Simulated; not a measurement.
Base system: Si in the diamond structure (space group Fd-3m, No. 227; a = 5.470 Å). Axes: x, y, z lie along the cube axes.

The values are results of an electronic-structure code, PBE, PAW, cutoff 420 eV, without spin-orbit coupling, earlier PAW set, not measurements.

Before the change:

The smallest direct gap comes out as 2.55 eV. The band gap is 0.61 eV.

Modification: a pure shear with ε_xz = ε_zx = -0.0080, atoms relaxed at fixed cell.

### Question
What happens to the smallest direct gap?

### Answer
The smallest direct gap falls by 0.16 eV to 2.39 eV.

### Question
How does this affect the band gap?

### Answer
The band gap decreases by 0.08 eV to 0.53 eV.

The cells carry an imposed strain or load. Whether these cells are dynamically stable was not tested.
